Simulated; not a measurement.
Data:

```
CELL_PARAMETERS angstrom
      5.83964     0.00000     0.00000
      0.00000     5.83964     0.00000
      0.00000     0.00000     6.19441
ATOMIC_POSITIONS crystal
  Cs 0.00000 0.00000 0.00000
  Pb 0.50000 0.50000 0.50000
  Br 0.50000 0.50000 0.00000
  Br 0.00000 0.50000 0.50000
  Br 0.50000 0.00000 0.50000
```

Level of theory: PBEsol with spin-orbit coupling, rigid bands (plane waves, PAW). Condition of this run: uniaxial stress zz = -2 GPa (compression positive) (the target of the relaxation). How the cell was made: cell and atoms relaxed with PBEsol, then loaded as said. This is the high-temperature cubic perovskite, stretched along z, with its octahedra held untilted; at room temperature CsPbBr3 has tilted octahedra. The 300 K below is the temperature of the carriers only.

Q: What conductivity effective mass do dilute electrons have at 300 K?

A: 0.104 (x), 0.104 (y), 0.117 (z) mₑ.

Q: Predict the hole conductivity mass (n e² τ/σ) at 300 K, by direction if it differs.

A: 0.092 (x), 0.092 (y), 0.157 (z) mₑ.

Q: And the band gap?

A: 0.34 eV at this level; semilocal functionals usually fall short of the measured gap.

Rigid bands, one relaxation time for all states, no polarons.
